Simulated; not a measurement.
Consider Mg₂Ge in the anti-fluorite structure (space group Fm-3m, No. 225; a = 6.421 Å). Axes: x, y, z lie along the cube axes.

Method: PBE/PAW, without spin-orbit coupling, earlier PAW set.

Before the change:

| Property | Value |
|---|---|
| Shortest interatomic distance | 278.0 pm |
| Pressure | 0.00 GPa |

The change: the cell is stretched by 0.44 % along z with no lateral relaxation, atoms relaxed at fixed cell.

Task: How does this affect the shortest interatomic distance?

Result: The shortest interatomic distance rises by 0.41 pm to 278.5 pm.

Task: How does this affect the pressure?

Result: The pressure (mean of the normal stresses, compression positive) goes from zero to -0.22 GPa.

Task: Estimate the effect on the energy relative to the base.

Result: The energy stays essentially unchanged.

The cells carry an imposed strain or load. No phonon test of stability was made.
